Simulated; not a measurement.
The slab is cubic HfO2(111), 2x2 cell, 3 O-Hf-O trilayers, lowest trilayer fixed; cell 7.2 x 7.2 Å at 60°; two cation sites carry OH and two anion sites H; about 9 Å thick over the host's atoms, 12 atoms held. Computed with PBE-D3(BJ) (plane waves to 420 eV, PAW). Sampling: 2x2x1 k points. The slab states were run without spin polarisation. No spin-orbit coupling. Slab thickness, cell and mesh are as stated and are not converged limits. No zero-point or entropy terms are included. Each state was relaxed from one prepared geometry.

One H2O a cell is brought to the surface left by an earlier step (the surface fragment of SiH4 exchanges a second ligand with a neighbouring O-H group), after H2 has left. Relaxed result near the molecule:

```csv
atom,x (Å),y (Å),z (Å)
O(0),8.978,1.150,8.409
O(1),6.782,0.164,9.853
O(2),10.628,3.998,8.619
O(3),7.167,4.102,8.013
Hf(5),6.979,6.152,7.704
Hf(6),8.852,3.059,7.839
O(36),7.514,6.060,9.688
H(37),3.472,0.412,10.327
O(38),5.421,2.458,9.608
H(41),10.545,3.991,9.593
Si(a0),6.059,1.384,10.655
H(a2),5.098,0.949,11.706
H(a4),7.145,2.088,11.447
O(c0),8.634,3.660,10.167
H(c1),8.178,4.563,10.142
H(c2),8.051,3.069,10.699
```

Q: What is the adsorption energy against the free H2O and the slab before, and how much of it is dispersion?

A: -1.26 eV (negative: bound); the D3 term gives -0.27 eV of it. Bonds to the surface: Hf(6)-O(c0) 2.41 Å.

The cubic phase is not the stable one at low temperature (that is monoclinic); the slab is cut from it, its cell and bottom layer are held, and the free layers may rumple.
